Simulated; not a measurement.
# Band gap of polar orthorhombic HfO2 (Pca2₁) at several levels of theory

No measured value is used here.

| level (code) | value (eV) | cell (Å³/atom) |
|---|---|---|
| LDA | 4.35 | 10.73 |
| PBE | 4.38 | 11.41 |
| PBEsol | 4.35 | 11.02 |
| r²SCAN | 4.96 | 11.13 |
| HSE06 | 6.13 | 11.13 |
| PBE0 | 6.90 | 11.13 |

Computed values are for a static lattice. Spin–orbit coupling is included only where a level's name says +SOC; with heavier elements it mostly lowers gaps and can invert bands.  LDA, PBE, PBEsol, r²SCAN, HSE06, PBE0: the gap is read on the k mesh or supercell of the run alone and can be too large. Values are at the level's own equilibrium cell; HSE06 at the r²SCAN cell; PBE0 at the r²SCAN cell. K meshes differ between the levels. The program's density-functional and Hartree–Fock values are scalar-relativistic unless marked +SOC, with PAW data made under PBE.

This is the ferroelectric phase of HfO2 known from thin films, not the monoclinic ground state of the bulk.

The program is a first-principles code.
